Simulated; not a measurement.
Base system: La2O3 (space group P-3m1, No. 164; a = 3.9403 Å, c = 6.1880 Å).

Method: PBE (plane waves to 420 eV, PAW, spin-orbit coupling left out).

Base values:

The band gap is 3.83 eV and the lattice parameter a comes out as 394.0 pm. The gap character is indirect, L → M.

Modification: Se takes the place of O on all its sites, then cell and atoms are relaxed.

Tabulated Pauling electronegativity and covalent radius: O 3.44, 0.66 Å; Se 2.55, 1.20 Å.

Q: Estimate the effect on the band gap, lattice parameter a, hole mass and gap character.

A: The band gap decreases by 2.046 eV, from 3.83 eV to 1.79 eV; the lattice parameter a grows by 90.9 pm (394.0 pm → 484.9 pm); the hole mass is 0.29 mₑ along c, 0.47 mₑ across (at Γ); the gap character becomes indirect, Γ → M (base: indirect, L → M).

Effective masses come from finite differences of ±0.01 Å⁻¹. Whether these cells are dynamically stable was not tested. As relaxed here, La2Se3 is a hypothetical phase, not in the database extracts checked.

The program is a quantum-chemistry and plane-wave code.
